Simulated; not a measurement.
The parent structure is MgO in the rock salt structure (space group Fm-3m, No. 225).

```xyz
2
Lattice="0.0000 2.1269 2.1269 2.1269 0.0000 2.1269 2.1269 2.1269 0.0000" Properties=species:S:1:pos:R:3 pbc="T T T"
Mg     0.0000     0.0000     0.0000
O      2.1269     2.1269     2.1269
```

Cartesian axes are those of the cell as printed.

All numbers come from plane-wave PAW DFT at the PBE level (unnamed code 420 eV), without spin-orbit coupling.

For the base:

```
Quantity                          Value
-----------------------------  --------
Pressure                       0.01 GPa
Shortest interatomic distance  212.7 pm
```

The change: uniaxial strain ε_zz = +0.50 %, all other strain components held at zero; the atoms relax in the strained cell.

Task: How does this affect the pressure?

Result: The pressure (mean of the normal stresses, compression positive) shrinks by 0.73 GPa to -0.72 GPa.

Task: Predict the new energy relative to the base.

Result: The energy is nearly the same.

Task: Predict the new shortest interatomic distance.

Result: The shortest interatomic distance is still 212.7 pm.

No phonon test of stability was made.
